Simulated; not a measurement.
Input:

```
HfO2
1.0
    3.55802     0.00000     0.00000
    0.00000     3.55802     0.00000
    0.00000     0.00000     5.17186
Hf O
2 4
Cartesian
  1.77901   1.77901   2.58593
  0.00000   0.00000   0.00000
  0.00000   1.77901   3.60587
  0.00000   1.77901   1.01994
  1.77901   0.00000   4.15192
  1.77901   0.00000   1.56599
```

Space group of this cell: P4_2/nmc. The cell is taken as given; by r2SCAN its mean pressure is 4.1 GPa.

Level of theory: r2SCAN (plane waves, PAW).

The current runs along the normal of the first two printed vectors; no spin-orbit coupling. Scaled by the factor s: both lengths across the current (ions clamped). The meshes follow the cell: 10×10×6 and 10×10 across at s = 0.98, 8×8×6 and 8×8 across at s = 1.00, 8×8×6 and 8×8 across at s = 1.02.

```csv
s,mean pressure (GPa),slowest mid-gap decay constant κ (1/Å)
0.98,16.8,?
1.00,4.1,0.378
1.02,-6.4,0.365
```

### Question
Take the slope of the slowest mid-gap decay constant κ against ln s from the two given rows, extrapolate to s = 0.98, and say what the run there gives.

### Answer
Slope = (0.365 − 0.378) / ln 1.02 = -0.656 1/Å. The line gives 0.378 + (-0.656) × ln 0.98 = 0.391 1/Å. The run gives 0.393 1/Å, 0.002 1/Å over the line, 13 % of the predicted step.
